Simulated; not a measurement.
This concerns the formation energy of the neutral N_C + V_Si in SiC (4H, P6₃mc). Reaction: 36 SiC (4H) + 1/2 N2 (gas) → cell A + Si (diamond) + C (graphite).

Cell A: a supercell of 72 sites of SiC (4H, P6₃mc) with one empty Si site amid 3 C and 1 N; this N on a C site (3 Si at 1.78 Å); the closest two of these centres are 2.1 Å apart; an odd number of electrons; spin state with PBE: moments up on 1 and down on 2 atoms, net moment 0.3 μB a cell, k-point mesh 3×3×2.
```
CELL_PARAMETERS angstrom
      9.21695     0.00000     0.00000
     -4.60848     7.98211     0.00000
      0.00000     0.00000    10.05746
ATOMIC_POSITIONS crystal
  Si 0.99961 0.00035 0.00032
  Si 0.99984 0.00015 0.50085
  Si 0.22572 0.11340 0.74958
  Si 0.11019 0.22203 0.25124
  C  0.99978 0.00007 0.81248
  C  0.99973 0.99984 0.31385
  C  0.22447 0.11326 0.56201
  C  0.10946 0.22167 0.06385
  Si 0.99961 0.33314 0.00030
  Si 0.99983 0.33356 0.50085
  Si 0.22570 0.44620 0.74957
  Si 0.11063 0.55550 0.25019
  C  0.99980 0.33361 0.81247
  C  0.99973 0.33377 0.31385
  C  0.22448 0.44510 0.56200
  C  0.11060 0.55550 0.06216
  Si 0.99945 0.66668 0.00048
  Si 0.99992 0.66689 0.49962
  Si 0.22184 0.77786 0.75020
  Si 0.11064 0.88904 0.25021
  C  0.00033 0.66711 0.81308
  C  0.99977 0.66683 0.31262
  C  0.22184 0.77787 0.56213
  C  0.11060 0.88897 0.06219
  Si 0.33297 0.00023 0.00044
  Si 0.33271 0.99990 0.49973
  Si 0.55250 0.11161 0.74914
  Si 0.44388 0.22230 0.25053
  C  0.33244 0.99925 0.81307
  C  0.33278 0.99983 0.31269
  C  0.55458 0.11326 0.56186
  C  0.44363 0.22189 0.06303
  Si 0.33376 0.33381 0.00076
  Si 0.33857 0.33623 0.50048
  Si 0.44389 0.55547 0.25055
  C  0.31532 0.32461 0.81905
  C  0.33222 0.33305 0.31296
  N  0.55551 0.44470 0.54253
  C  0.44364 0.55562 0.06302
  Si 0.33300 0.66664 0.00045
  Si 0.33270 0.66671 0.49970
  Si 0.55249 0.77481 0.74913
  Si 0.44409 0.88900 0.25022
  C  0.33246 0.66708 0.81307
  C  0.33278 0.66684 0.31267
  C  0.55458 0.77520 0.56186
  C  0.44411 0.88900 0.06220
  Si 0.66638 0.00012 0.00033
  Si 0.66621 0.00006 0.50080
  Si 0.88875 0.11132 0.75011
  Si 0.77762 0.22205 0.25127
  C  0.66635 0.00013 0.81247
  C  0.66587 0.99988 0.31380
  C  0.88851 0.11120 0.56235
  C  0.77797 0.22164 0.06356
  Si 0.66536 0.33388 0.00214
  Si 0.66367 0.33619 0.50012
  Si 0.88824 0.44699 0.74913
  Si 0.77730 0.55560 0.25062
  C  0.67684 0.32288 0.81995
  C  0.66655 0.33300 0.31273
  C  0.88653 0.44515 0.56186
  C  0.77765 0.55577 0.06301
  Si 0.66538 0.66539 0.00217
  Si 0.66365 0.66132 0.50013
  Si 0.88831 0.77517 0.74913
  Si 0.77763 0.88949 0.25129
  C  0.67691 0.68797 0.81998
  C  0.66656 0.66745 0.31274
  C  0.88652 0.77527 0.56188
  C  0.77798 0.89022 0.06357
```

Reference: Si (diamond, Fd-3m), 2 atoms in the cell, k-point mesh 10×10×10 on the run's own vectors. Conventional cell: a = b = c = 5.4210 Å, α = β = γ = 90.00°.

Reference: C (graphite, P6₃/mmc), 4 atoms in the cell, k-point mesh 18×18×6 on the run's own vectors. Conventional cell: a = b = 2.465 Å, c = 6.741 Å, α = β = 90.00°, γ = 120.00°.

Reference: SiC (4H, P6₃mc), 72 atoms in the cell, the relaxed perfect crystal repeated, atoms not moved again, k-point mesh 3×3×2 on the run's own vectors.

Reference: an isolated N2 molecule (singlet) in a box of 11 × 11 × 13 Å.

Plane-wave PAW calculations with the program, its PAW set soft_1, cutoff 420 eV. The structures are at rest with PBE+D3(BJ), within the held lattices; other levels are single points on them. Neutral cells; Fermi-Dirac smearing of at most 0.05 eV in the solids, energies taken to zero width. The lattices are those relaxed with PBE+D3(BJ), so with plain PBE the solids can be slightly strained. Larger cells are relaxed from a start prepared with the learned potential CHGNet, on a coarser mesh till forces fall under 0.03 eV/Å, which some starts already meet. A dispersion term (D3(BJ), or D4 for r2SCAN) was computed beside these levels and is taken off wherever the name lacks it. Space groups of crystals are read within 0.01 Å. Nuclei at rest; no vibrational terms. The structures are the rest points that the relaxations reached, not proven lowest. No search over spin orders was made beyond those shown. Values are for these cell sizes. Cell A is metallic or holds partly filled levels with PBE. Its net moment of 0.3 μB is below the 1 μB of an isolated centre with one unpaired electron, so the value belongs to a partly quenched spin state in this small cell. Mesh and cell size may move defect energies by 0.1 eV or more. The value holds for the reservoirs listed; other chemical potentials shift it.

**Question.** Give the value at the level PBE.

**Answer.** 4.60 eV, for 36 SiC (4H) + 1/2 N2 (gas) → cell A + Si (diamond) + C (graphite).
